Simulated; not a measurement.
Start from CaSe in the rock salt structure (space group Fm-3m, No. 225; a = 5.8685 Å). Axes: x, y, z lie along the cube axes.

Computed with PBEsol, PAW, 420 eV (no SOC).

Modification: the cell is stretched by 0.50 % along z with no lateral relaxation; the atoms relax in the strained cell.

Task: Predict the stress tensor and what it implies for the stiffness.

Result: Stress of the strained cell less that of the base (GPa, compression positive):
```
  -0.09    0.00    0.00
   0.00   -0.09    0.00
   0.00    0.00   -0.57
```

Then −Δσ_ii/ε with ε = 0.0050 gives relaxed-ion elastic constants: C33 ≈ 115 GPa.

No phonon test of stability was made.
